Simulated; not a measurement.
Response to strain in Ag

Base system: Ag in the fcc (Cu type) structure (space group Fm-3m, No. 225; a = 4.1043 Å; relaxed with 0.1 eV smearing). Axes: x, y, z lie along the cube axes.

Strains are applied to the cell and any free atomic positions relax.

Method: r2SCAN (PAW, spin-orbit coupling left out).

Candidates:
(a) tensor shear ε_xy = +1.71 %
(b) tensor shear ε_xy = +1.43 %
(c) tensor shear ε_xy = +1.14 %
(d) tensor shear ε_xy = +0.57 %

Notes on the quantities. energy relative to the base: free energy F.

Task: Order them by energy relative to the base, lowest first.

Result: (d) tensor shear ε_xy = +0.57 % (+0.3 meV/atom), (c) tensor shear ε_xy = +1.14 % (+1.3 meV/atom), (b) tensor shear ε_xy = +1.43 % (+2.0 meV/atom), (a) tensor shear ε_xy = +1.71 % (+2.9 meV/atom)

No phonon test of stability was made.
